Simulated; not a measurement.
A thermal frame of AlN (zinc blende; a metastable form), cell Al32N32, started from the crystal [in the run: it stayed crystalline; mean temperature 2298 K (target 2340 K); density 3.10 g/cm³, volume +5 % from the start crystal's; mean pressure -1.4 GPa against a target of 0; under uneven stress (diagonal components 1.3 GPa apart)], from MD with r2SCAN at 2340 K. Computed with r2SCAN (plane waves, PAW).

| Quantity | Value |
|---|---|
| plane-wave cutoff | 500 eV |
| k-points | Γ only |
| Fermi-Dirac width | 0.202 eV |
| spin | not polarised; no spin-orbit coupling |

A check of the k-sampling: on the last frame of the same run a denser mesh moved the r2SCAN forces by 0.024 eV/Å rms, the static pressure by 0.20 GPa and the free energy by -12 meV/atom.

```yaml
crystal:
  lattice:
    - [8.89188, 0.00000, 0.00000]
    - [0.00000, 8.89188, 0.00000]
    - [0.00000, 0.00000, 8.89188]
  atoms:
    - { symbol: N, position: [0.08976, 0.14997, 0.38579] }
    - { symbol: N, position: [0.06820, 0.39864, 0.12469] }
    - { symbol: N, position: [0.32925, 0.14571, 0.09584] }
    - { symbol: N, position: [0.33355, 0.38627, 0.38125] }
    - { symbol: Al, position: [0.97123, 0.04096, 0.01293] }
    - { symbol: Al, position: [0.96119, 0.30432, 0.27598] }
    - { symbol: Al, position: [0.22685, 0.02817, 0.23552] }
    - { symbol: Al, position: [0.22828, 0.26808, 0.96422] }
    - { symbol: N, position: [0.08167, 0.14743, 0.86077] }
    - { symbol: N, position: [0.09823, 0.38639, 0.63566] }
    - { symbol: N, position: [0.37710, 0.13836, 0.61998] }
    - { symbol: N, position: [0.36899, 0.43018, 0.86464] }
    - { symbol: Al, position: [0.96083, 0.00987, 0.47948] }
    - { symbol: Al, position: [0.97165, 0.25748, 0.74265] }
    - { symbol: Al, position: [0.24123, 0.03905, 0.74557] }
    - { symbol: Al, position: [0.22798, 0.26391, 0.53287] }
    - { symbol: N, position: [0.06089, 0.64676, 0.36979] }
    - { symbol: N, position: [0.09058, 0.90173, 0.12122] }
    - { symbol: N, position: [0.30439, 0.63327, 0.11836] }
    - { symbol: N, position: [0.36019, 0.91543, 0.34677] }
    - { symbol: Al, position: [0.97362, 0.53868, 0.99951] }
    - { symbol: Al, position: [0.95828, 0.78495, 0.26702] }
    - { symbol: Al, position: [0.20588, 0.50315, 0.23524] }
    - { symbol: Al, position: [0.21783, 0.78159, 0.00203] }
    - { symbol: N, position: [0.08573, 0.66350, 0.86907] }
    - { symbol: N, position: [0.08798, 0.89087, 0.60835] }
    - { symbol: N, position: [0.34492, 0.64605, 0.60878] }
    - { symbol: N, position: [0.33820, 0.91117, 0.89653] }
    - { symbol: Al, position: [0.93882, 0.53898, 0.51461] }
    - { symbol: Al, position: [0.94891, 0.79281, 0.73940] }
    - { symbol: Al, position: [0.18891, 0.52978, 0.74418] }
    - { symbol: Al, position: [0.20633, 0.75574, 0.47970] }
    - { symbol: N, position: [0.58619, 0.17639, 0.33861] }
    - { symbol: N, position: [0.58732, 0.41114, 0.11419] }
    - { symbol: N, position: [0.86754, 0.18754, 0.11989] }
    - { symbol: N, position: [0.82276, 0.41416, 0.38832] }
    - { symbol: Al, position: [0.47742, 0.02695, 0.00549] }
    - { symbol: Al, position: [0.45324, 0.30625, 0.22124] }
    - { symbol: Al, position: [0.72457, 0.03336, 0.24549] }
    - { symbol: Al, position: [0.73316, 0.30296, 0.01021] }
    - { symbol: N, position: [0.62127, 0.16350, 0.89078] }
    - { symbol: N, position: [0.58443, 0.41151, 0.63340] }
    - { symbol: N, position: [0.84141, 0.14305, 0.61948] }
    - { symbol: N, position: [0.85062, 0.42806, 0.87821] }
    - { symbol: Al, position: [0.46397, 0.02086, 0.48308] }
    - { symbol: Al, position: [0.48654, 0.28283, 0.78574] }
    - { symbol: Al, position: [0.71036, 0.04502, 0.74687] }
    - { symbol: Al, position: [0.68367, 0.28283, 0.49064] }
    - { symbol: N, position: [0.57819, 0.64334, 0.34034] }
    - { symbol: N, position: [0.57688, 0.92298, 0.13108] }
    - { symbol: N, position: [0.86961, 0.67037, 0.11359] }
    - { symbol: N, position: [0.81493, 0.89782, 0.41233] }
    - { symbol: Al, position: [0.45969, 0.52730, 0.00516] }
    - { symbol: Al, position: [0.45014, 0.75918, 0.22740] }
    - { symbol: Al, position: [0.72335, 0.53917, 0.21596] }
    - { symbol: Al, position: [0.72758, 0.80430, 0.99962] }
    - { symbol: N, position: [0.58499, 0.67651, 0.90866] }
    - { symbol: N, position: [0.56249, 0.89748, 0.60633] }
    - { symbol: N, position: [0.78735, 0.67363, 0.63702] }
    - { symbol: N, position: [0.84438, 0.92419, 0.88951] }
    - { symbol: Al, position: [0.46804, 0.50467, 0.48474] }
    - { symbol: Al, position: [0.44977, 0.76827, 0.75240] }
    - { symbol: Al, position: [0.68075, 0.54200, 0.76704] }
    - { symbol: Al, position: [0.67361, 0.76416, 0.49523] }
```

### Question
Give the forces on atoms 1, 2, 6, 11, 14, 15, 28, 33, 42, 47, 48, 52, 53, 60, 62, 64 (eV/Å), the static pressure (no kinetic part), the Kohn-Sham gap at the supercell's Γ point.

### Answer

```csv
atom,Fx Fy Fz
N1,0.673 0.383 -0.719
N2,2.650 0.691 -0.653
Al6,0.688 -2.710 -0.829
N11,-2.763 2.872 3.017
Al14,-3.050 2.382 -0.965
Al15,-2.055 -3.142 0.429
N28,0.900 -0.638 -2.942
N33,-0.174 -1.077 1.750
N42,-0.152 -1.466 -0.275
Al47,1.098 -1.934 -0.294
Al48,2.708 -0.301 0.585
N52,0.079 -0.582 -5.526
Al53,0.656 3.308 0.572
N60,-0.153 -0.042 -2.513
Al62,0.470 1.726 -0.315
Al64,0.577 1.107 -0.744
```
- static pressure (no kinetic part) = -5.54 GPa
- Kohn-Sham gap at the supercell's Γ point = 2.82 eV
